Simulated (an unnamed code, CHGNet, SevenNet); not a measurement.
**HfSi2 (model structure, started from the AlB2 type, P6/mmm, No. 191, 3 atoms in the cell): properties by level of theory**

| level (code) | lattice parameter a (Å) | lattice parameter c (Å) |
|---|---|---|
| CHGNet 0.3.0 | 4.123 | 3.270 |
| SevenNet-0 | 4.023 | 3.445 |
| SevenNet-l3i5 | 4.166 | 3.292 |
| PBEsol (unnamed code) | 4.028 | 3.416 |

Caveats: the cell moved over 20 % in volume from its start (CHGNet 0.3.0, SevenNet-0, SevenNet-l3i5). The unnamed code's density-functional and Hartree–Fock values are scalar-relativistic unless marked +SOC, with PAW data made under PBE.

Computed values are for the static lattice.

A model structure was made by putting elements into a prototype or built by hand; it is no filed structure, need not be a known phase, and can be a saddle point held by its symmetry.

The unnamed code is a program for electronic structure.
